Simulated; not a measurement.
Step 1 of the relaxation of Ni on the Al site in fcc Al, charge 0: positions (Å) and forces (eV/Å). Level of theory: PBE, PAW (plane waves to 420 eV). 4×4×4 shifted k-points, no spin polarisation. The relaxation began from host sites. No random moves were made, so the site's symmetry is held.

```
108
Lattice="12.1259 0.0000 0.0000 0.0000 12.1259 0.0000 0.0000 0.0000 12.1259" Properties=species:S:1:pos:R:3:forces:R:3 pbc="T T T"
Ni     0.0000     0.0000     0.0000    0.0000    0.0000    0.0000
Al     0.0000     2.0210     2.0210    0.0000   -0.3041   -0.3041
Al     2.0210     0.0000     2.0210   -0.3041    0.0000   -0.3041
Al     2.0210     2.0210     0.0000   -0.3041   -0.3041    0.0000
Al     0.0000     0.0000     4.0420    0.0000    0.0000    0.0226
Al     0.0000     2.0210     6.0629    0.0000   -0.0048    0.0000
Al     2.0210     0.0000     6.0629   -0.0048    0.0000    0.0000
Al     2.0210     2.0210     4.0420   -0.0206   -0.0206   -0.0447
Al     0.0000     0.0000     8.0839    0.0000    0.0000   -0.0226
Al     0.0000     2.0210    10.1049    0.0000   -0.3041    0.3041
Al     2.0210     0.0000    10.1049   -0.3041    0.0000    0.3041
Al     2.0210     2.0210     8.0839   -0.0206   -0.0206    0.0447
Al     0.0000     4.0420     0.0000    0.0000    0.0226    0.0000
Al     0.0000     6.0629     2.0210    0.0000    0.0000   -0.0048
Al     2.0210     4.0420     2.0210   -0.0206   -0.0447   -0.0206
Al     2.0210     6.0629     0.0000   -0.0048    0.0000    0.0000
Al     0.0000     4.0420     4.0420    0.0000    0.0072    0.0072
Al     0.0000     6.0629     6.0629    0.0000    0.0000    0.0000
Al     2.0210     4.0420     6.0629    0.0091    0.0128    0.0000
Al     2.0210     6.0629     4.0420    0.0091    0.0000    0.0128
Al     0.0000     4.0420     8.0839    0.0000    0.0072   -0.0072
Al     0.0000     6.0629    10.1049    0.0000    0.0000    0.0048
Al     2.0210     4.0420    10.1049   -0.0206   -0.0447    0.0206
Al     2.0210     6.0629     8.0839    0.0091    0.0000   -0.0128
Al     0.0000     8.0839     0.0000    0.0000   -0.0226    0.0000
Al     0.0000    10.1049     2.0210    0.0000    0.3041   -0.3041
Al     2.0210     8.0839     2.0210   -0.0206    0.0447   -0.0206
Al     2.0210    10.1049     0.0000   -0.3041    0.3041    0.0000
Al     0.0000     8.0839     4.0420    0.0000   -0.0072    0.0072
Al     0.0000    10.1049     6.0629    0.0000    0.0048    0.0000
Al     2.0210     8.0839     6.0629    0.0091   -0.0128    0.0000
Al     2.0210    10.1049     4.0420   -0.0206    0.0206   -0.0447
Al     0.0000     8.0839     8.0839    0.0000   -0.0072   -0.0072
Al     0.0000    10.1049    10.1049    0.0000    0.3041    0.3041
Al     2.0210     8.0839    10.1049   -0.0206    0.0447    0.0206
Al     2.0210    10.1049     8.0839   -0.0206    0.0206    0.0447
Al     4.0420     0.0000     0.0000    0.0226    0.0000    0.0000
Al     4.0420     2.0210     2.0210   -0.0447   -0.0206   -0.0206
Al     6.0629     0.0000     2.0210    0.0000    0.0000   -0.0048
Al     6.0629     2.0210     0.0000    0.0000   -0.0048    0.0000
Al     4.0420     0.0000     4.0420    0.0072    0.0000    0.0072
Al     4.0420     2.0210     6.0629    0.0128    0.0091    0.0000
Al     6.0629     0.0000     6.0629    0.0000    0.0000    0.0000
Al     6.0629     2.0210     4.0420    0.0000    0.0091    0.0128
Al     4.0420     0.0000     8.0839    0.0072    0.0000   -0.0072
Al     4.0420     2.0210    10.1049   -0.0447   -0.0206    0.0206
Al     6.0629     0.0000    10.1049    0.0000    0.0000    0.0048
Al     6.0629     2.0210     8.0839    0.0000    0.0091   -0.0128
Al     4.0420     4.0420     0.0000    0.0072    0.0072    0.0000
Al     4.0420     6.0629     2.0210    0.0128    0.0000    0.0091
Al     6.0629     4.0420     2.0210    0.0000    0.0128    0.0091
Al     6.0629     6.0629     0.0000    0.0000    0.0000    0.0000
Al     4.0420     4.0420     4.0420   -0.0068   -0.0068   -0.0068
Al     4.0420     6.0629     6.0629    0.0170    0.0000    0.0000
Al     6.0629     4.0420     6.0629    0.0000    0.0170    0.0000
Al     6.0629     6.0629     4.0420    0.0000    0.0000    0.0170
Al     4.0420     4.0420     8.0839   -0.0068   -0.0068    0.0068
Al     4.0420     6.0629    10.1049    0.0128    0.0000   -0.0091
Al     6.0629     4.0420    10.1049    0.0000    0.0128   -0.0091
Al     6.0629     6.0629     8.0839    0.0000    0.0000   -0.0170
Al     4.0420     8.0839     0.0000    0.0072   -0.0072    0.0000
Al     4.0420    10.1049     2.0210   -0.0447    0.0206   -0.0206
Al     6.0629     8.0839     2.0210    0.0000   -0.0128    0.0091
Al     6.0629    10.1049     0.0000    0.0000    0.0048    0.0000
Al     4.0420     8.0839     4.0420   -0.0068    0.0068   -0.0068
Al     4.0420    10.1049     6.0629    0.0128   -0.0091    0.0000
Al     6.0629     8.0839     6.0629    0.0000   -0.0170    0.0000
Al     6.0629    10.1049     4.0420    0.0000   -0.0091    0.0128
Al     4.0420     8.0839     8.0839   -0.0068    0.0068    0.0068
Al     4.0420    10.1049    10.1049   -0.0447    0.0206    0.0206
Al     6.0629     8.0839    10.1049    0.0000   -0.0128   -0.0091
Al     6.0629    10.1049     8.0839    0.0000   -0.0091   -0.0128
Al     8.0839     0.0000     0.0000   -0.0226    0.0000    0.0000
Al     8.0839     2.0210     2.0210    0.0447   -0.0206   -0.0206
Al    10.1049     0.0000     2.0210    0.3041    0.0000   -0.3041
Al    10.1049     2.0210     0.0000    0.3041   -0.3041    0.0000
Al     8.0839     0.0000     4.0420   -0.0072    0.0000    0.0072
Al     8.0839     2.0210     6.0629   -0.0128    0.0091    0.0000
Al    10.1049     0.0000     6.0629    0.0048    0.0000    0.0000
Al    10.1049     2.0210     4.0420    0.0206   -0.0206   -0.0447
Al     8.0839     0.0000     8.0839   -0.0072    0.0000   -0.0072
Al     8.0839     2.0210    10.1049    0.0447   -0.0206    0.0206
Al    10.1049     0.0000    10.1049    0.3041    0.0000    0.3041
Al    10.1049     2.0210     8.0839    0.0206   -0.0206    0.0447
Al     8.0839     4.0420     0.0000   -0.0072    0.0072    0.0000
Al     8.0839     6.0629     2.0210   -0.0128    0.0000    0.0091
Al    10.1049     4.0420     2.0210    0.0206   -0.0447   -0.0206
Al    10.1049     6.0629     0.0000    0.0048    0.0000    0.0000
Al     8.0839     4.0420     4.0420    0.0068   -0.0068   -0.0068
Al     8.0839     6.0629     6.0629   -0.0170    0.0000    0.0000
Al    10.1049     4.0420     6.0629   -0.0091    0.0128    0.0000
Al    10.1049     6.0629     4.0420   -0.0091    0.0000    0.0128
Al     8.0839     4.0420     8.0839    0.0068   -0.0068    0.0068
Al     8.0839     6.0629    10.1049   -0.0128    0.0000   -0.0091
Al    10.1049     4.0420    10.1049    0.0206   -0.0447    0.0206
Al    10.1049     6.0629     8.0839   -0.0091    0.0000   -0.0128
Al     8.0839     8.0839     0.0000   -0.0072   -0.0072    0.0000
Al     8.0839    10.1049     2.0210    0.0447    0.0206   -0.0206
Al    10.1049     8.0839     2.0210    0.0206    0.0447   -0.0206
Al    10.1049    10.1049     0.0000    0.3041    0.3041    0.0000
Al     8.0839     8.0839     4.0420    0.0068    0.0068   -0.0068
Al     8.0839    10.1049     6.0629   -0.0128   -0.0091    0.0000
Al    10.1049     8.0839     6.0629   -0.0091   -0.0128    0.0000
Al    10.1049    10.1049     4.0420    0.0206    0.0206   -0.0447
Al     8.0839     8.0839     8.0839    0.0068    0.0068    0.0068
Al     8.0839    10.1049    10.1049    0.0447    0.0206    0.0206
Al    10.1049     8.0839    10.1049    0.0206    0.0447    0.0206
Al    10.1049    10.1049     8.0839    0.0206    0.0206    0.0447
```

The cell's energy here lies 0.23 eV above the relaxed end, reached after 4 steps.
